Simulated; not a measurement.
The parent structure is Li in the bcc (W type) structure (space group Im-3m, No. 229; a = 3.435 Å; relaxed with 0.1 eV smearing). Axes: x, y, z lie along the cube axes.

Computed with an electronic-structure code, PBE, PAW, cutoff 420 eV, spin-orbit coupling left out.

Base values:

```
Quantity            Value
---------------  --------
Volume per atom  20.27 Å³
```

Modification: biaxial strain +1.00 %, plane normal [001], relaxed out of plane (Cartesian); in-plane vectors clamped, the third vector and the atoms free.

Task: Predict the new energy relative to the base, in-plane stress and volume per atom.

Result: The energy is nearly the same; the mean in-plane stress (compression positive) is 0.0 GPa; the volume per atom rises by 0.055 Å³ to 20.32 Å³.

No phonon test of stability was made.
